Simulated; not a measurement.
A periodic model of molten Si$_{24}$O$_{51}$W: The frame is taken from the liquid, at a set temperature of 3500 K (mean kinetic temperature of the stretch 3816 K), run with the CHGNet potential and a short-range wall. O atoms were pushed apart under 1.9 Å during the dynamics, to hinder bonds among them. The volume is set by the preparation, not predicted. It is a model cell: composition and starting density were chosen by hand, and all elements were melted together. The stretch lasted under a few ps.

```
CELL_PARAMETERS angstrom
     10.45806     0.00000     0.00000
      0.00000    10.45806     0.00000
      0.00000     0.00000    10.45806
ATOMIC_POSITIONS crystal
  Si 0.70336 0.03647 0.03935
  Si 0.09402 0.34409 0.34971
  Si 0.50036 0.00958 0.63178
  Si 0.56030 0.62886 0.91419
  Si 0.60752 0.24470 0.24938
  Si 0.21769 0.91161 0.02936
  Si 0.98831 0.52865 0.36826
  Si 0.33594 0.27518 0.92466
  Si 0.45397 0.03533 0.39988
  Si 0.87094 0.26103 0.05453
  Si 0.07650 0.86768 0.76892
  Si 0.66244 0.47722 0.14049
  Si 0.27824 0.15072 0.19009
  Si 0.37279 0.54796 0.73914
  Si 0.57242 0.26589 0.74938
  Si 0.10986 0.32662 0.89597
  Si 0.04342 0.77735 0.19625
  Si 0.86492 0.92247 0.29077
  Si 0.64393 0.47027 0.61755
  Si 0.87482 0.20006 0.35268
  Si 0.74634 0.66219 0.39086
  Si 0.46959 0.91996 0.88837
  Si 0.88784 0.71395 0.91369
  Si 0.93007 0.50481 0.74919
  O  0.22101 0.51293 0.70702
  O  0.81994 0.80526 0.39993
  O  0.00417 0.27104 0.96980
  O  0.13708 0.46725 0.45294
  O  0.24356 0.39792 0.93532
  O  0.54640 0.78369 0.95053
  O  0.36015 0.69618 0.62755
  O  0.21257 0.79642 0.13026
  O  0.56429 0.31144 0.59335
  O  0.19441 0.17987 0.85414
  O  0.18554 0.24397 0.28339
  O  0.58523 0.00497 0.95253
  O  0.67151 0.15498 0.14109
  O  0.69449 0.31571 0.84520
  O  0.74409 0.71116 0.92228
  O  0.18333 0.03213 0.11962
  O  0.63050 0.51938 0.01418
  O  0.87782 0.57027 0.87298
  O  0.17027 0.85706 0.89014
  O  0.56342 0.39143 0.19412
  O  0.61959 0.10268 0.71351
  O  0.42376 0.60323 0.87779
  O  0.24415 0.72047 0.44570
  O  0.71470 0.26645 0.34475
  O  0.85468 0.56142 0.41833
  O  0.62871 0.60796 0.49486
  O  0.97125 0.28877 0.45453
  O  0.32540 0.28141 0.09182
  O  0.15332 0.85044 0.61937
  O  0.84049 0.04805 0.39074
  O  0.98574 0.66649 0.29163
  O  0.03590 0.44786 0.25213
  O  0.53621 0.92659 0.50116
  O  0.85084 0.09252 0.02005
  O  0.99605 0.38125 0.78569
  O  0.92034 0.22272 0.20520
  O  0.47215 0.88171 0.72284
  O  0.77606 0.93883 0.16679
  O  0.41224 0.09959 0.56274
  O  0.48037 0.19828 0.33477
  O  0.79566 0.48774 0.66149
  O  0.93498 0.81221 0.80244
  O  0.99824 0.91774 0.25877
  O  0.36820 0.94588 0.00230
  O  0.02899 0.57548 0.65412
  O  0.95787 0.73173 0.06383
  O  0.69346 0.57954 0.26122
  O  0.81517 0.41328 0.07007
  O  0.42521 0.29040 0.79789
  O  0.32717 0.98773 0.32427
  O  0.53608 0.49071 0.72474
  W  0.18386 0.66770 0.58468
```

Method: PBE, scalar-relativistic without spin-orbit coupling (plane waves to 420 eV, PAW). Sampling: the zone centre alone; Fermi-Dirac width 0.1 eV; no spin polarisation.

**Question.** What static pressure (without the ions' kinetic part) does the frame have on this sampling and cutoff?

**Answer.** 0.33 GPa

**Question.** Give the forces on the atoms.

**Answer.** 
```json
[
 {"atom": "Si1", "Fx": "4.05", "Fy": "0.32", "Fz": "4.30"},
 {"atom": "Si2", "Fx": "0.72", "Fy": "-1.25", "Fz": "2.52"},
 {"atom": "Si3", "Fx": "5.75", "Fy": "-1.55", "Fz": "2.69"},
 {"atom": "Si4", "Fx": "8.42", "Fy": "3.15", "Fz": "4.24"},
 {"atom": "Si5", "Fx": "-2.98", "Fy": "0.98", "Fz": "-1.06"},
 {"atom": "Si6", "Fx": "1.81", "Fy": "0.07", "Fz": "1.29"},
 {"atom": "Si7", "Fx": "2.05", "Fy": "4.00", "Fz": "0.47"},
 {"atom": "Si8", "Fx": "-3.33", "Fy": "-2.14", "Fz": "-0.52"},
 {"atom": "Si9", "Fx": "-1.37", "Fy": "1.82", "Fz": "3.92"},
 {"atom": "Si10", "Fx": "0.59", "Fy": "-0.39", "Fz": "0.71"},
 {"atom": "Si11", "Fx": "0.40", "Fy": "0.23", "Fz": "-1.92"},
 {"atom": "Si12", "Fx": "9.68", "Fy": "1.99", "Fz": "6.12"},
 {"atom": "Si13", "Fx": "-1.98", "Fy": "-0.62", "Fz": "0.79"},
 {"atom": "Si14", "Fx": "1.15", "Fy": "2.35", "Fz": "-1.64"},
 {"atom": "Si15", "Fx": "5.48", "Fy": "-2.11", "Fz": "-0.63"},
 {"atom": "Si16", "Fx": "1.86", "Fy": "-0.57", "Fz": "-6.72"},
 {"atom": "Si17", "Fx": "1.31", "Fy": "-1.73", "Fz": "-2.93"},
 {"atom": "Si18", "Fx": "-12.55", "Fy": "1.63", "Fz": "4.61"},
 {"atom": "Si19", "Fx": "1.87", "Fy": "0.29", "Fz": "-3.70"},
 {"atom": "Si20", "Fx": "-3.43", "Fy": "0.17", "Fz": "0.01"},
 {"atom": "Si21", "Fx": "-3.09", "Fy": "-1.21", "Fz": "-0.10"},
 {"atom": "Si22", "Fx": "3.88", "Fy": "-4.78", "Fz": "0.36"},
 {"atom": "Si23", "Fx": "1.24", "Fy": "0.56", "Fz": "4.32"},
 {"atom": "Si24", "Fx": "-2.82", "Fy": "0.39", "Fz": "-3.53"},
 {"atom": "O25", "Fx": "3.87", "Fy": "-0.03", "Fz": "0.36"},
 {"atom": "O26", "Fx": "-1.80", "Fy": "-0.43", "Fz": "-1.48"},
 {"atom": "O27", "Fx": "-4.84", "Fy": "-2.26", "Fz": "6.31"},
 {"atom": "O28", "Fx": "-1.92", "Fy": "0.59", "Fz": "-1.00"},
 {"atom": "O29", "Fx": "-1.65", "Fy": "3.04", "Fz": "-0.90"},
 {"atom": "O30", "Fx": "-2.52", "Fy": "-0.15", "Fz": "-1.02"},
 {"atom": "O31", "Fx": "-0.51", "Fy": "-3.72", "Fz": "3.02"},
 {"atom": "O32", "Fx": "-3.97", "Fy": "-1.64", "Fz": "1.76"},
 {"atom": "O33", "Fx": "2.61", "Fy": "2.97", "Fz": "0.35"},
 {"atom": "O34", "Fx": "2.06", "Fy": "3.04", "Fz": "1.73"},
 {"atom": "O35", "Fx": "1.47", "Fy": "-1.68", "Fz": "-0.22"},
 {"atom": "O36", "Fx": "0.52", "Fy": "1.31", "Fz": "-0.52"},
 {"atom": "O37", "Fx": "-2.51", "Fy": "0.29", "Fz": "-0.59"},
 {"atom": "O38", "Fx": "-2.97", "Fy": "-1.28", "Fz": "-1.67"},
 {"atom": "O39", "Fx": "-6.05", "Fy": "1.80", "Fz": "0.21"},
 {"atom": "O40", "Fx": "0.53", "Fy": "3.65", "Fz": "0.37"},
 {"atom": "O41", "Fx": "-5.68", "Fy": "6.00", "Fz": "-10.83"},
 {"atom": "O42", "Fx": "3.38", "Fy": "-1.94", "Fz": "0.02"},
 {"atom": "O43", "Fx": "-0.58", "Fy": "0.56", "Fz": "-0.66"},
 {"atom": "O44", "Fx": "-4.11", "Fy": "-6.57", "Fz": "2.77"},
 {"atom": "O45", "Fx": "-3.53", "Fy": "-0.20", "Fz": "-0.33"},
 {"atom": "O46", "Fx": "-6.51", "Fy": "-1.76", "Fz": "-1.21"},
 {"atom": "O47", "Fx": "-1.48", "Fy": "-0.55", "Fz": "-3.42"},
 {"atom": "O48", "Fx": "5.77", "Fy": "0.14", "Fz": "3.60"},
 {"atom": "O49", "Fx": "0.38", "Fy": "-3.10", "Fz": "3.38"},
 {"atom": "O50", "Fx": "1.02", "Fy": "-1.26", "Fz": "1.69"},
 {"atom": "O51", "Fx": "0.22", "Fy": "-1.31", "Fz": "-3.33"},
 {"atom": "O52", "Fx": "1.60", "Fy": "-4.64", "Fz": "0.28"},
 {"atom": "O53", "Fx": "-2.49", "Fy": "-0.48", "Fz": "3.77"},
 {"atom": "O54", "Fx": "1.26", "Fy": "1.39", "Fz": "-0.68"},
 {"atom": "O55", "Fx": "3.64", "Fy": "2.52", "Fz": "-1.04"},
 {"atom": "O56", "Fx": "-0.35", "Fy": "-2.40", "Fz": "-2.88"},
 {"atom": "O57", "Fx": "0.61", "Fy": "0.77", "Fz": "-3.51"},
 {"atom": "O58", "Fx": "-1.06", "Fy": "2.11", "Fz": "-2.69"},
 {"atom": "O59", "Fx": "4.38", "Fy": "-3.73", "Fz": "1.07"},
 {"atom": "O60", "Fx": "0.56", "Fy": "-0.07", "Fz": "0.87"},
 {"atom": "O61", "Fx": "-1.05", "Fy": "2.48", "Fz": "4.05"},
 {"atom": "O62", "Fx": "-2.42", "Fy": "-0.76", "Fz": "-1.42"},
 {"atom": "O63", "Fx": "-4.15", "Fy": "3.10", "Fz": "-3.64"},
 {"atom": "O64", "Fx": "-0.21", "Fy": "-3.22", "Fz": "-0.86"},
 {"atom": "O65", "Fx": "-1.35", "Fy": "-0.50", "Fz": "-0.34"},
 {"atom": "O66", "Fx": "1.79", "Fy": "1.17", "Fz": "-1.16"},
 {"atom": "O67", "Fx": "10.83", "Fy": "-2.46", "Fz": "-2.94"},
 {"atom": "O68", "Fx": "-0.61", "Fy": "0.61", "Fz": "-1.52"},
 {"atom": "O69", "Fx": "-0.22", "Fy": "3.79", "Fz": "-1.76"},
 {"atom": "O70", "Fx": "0.74", "Fy": "1.09", "Fz": "-1.15"},
 {"atom": "O71", "Fx": "-0.05", "Fy": "1.18", "Fz": "-1.64"},
 {"atom": "O72", "Fx": "-1.10", "Fy": "-2.71", "Fz": "1.82"},
 {"atom": "O73", "Fx": "-0.72", "Fy": "-0.67", "Fz": "2.25"},
 {"atom": "O74", "Fx": "0.98", "Fy": "2.27", "Fz": "-1.66"},
 {"atom": "O75", "Fx": "-2.36", "Fy": "3.23", "Fz": "1.26"},
 {"atom": "W76", "Fx": "1.85", "Fy": "-1.19", "Fz": "1.58"}
]
```
(forces in eV/Å)
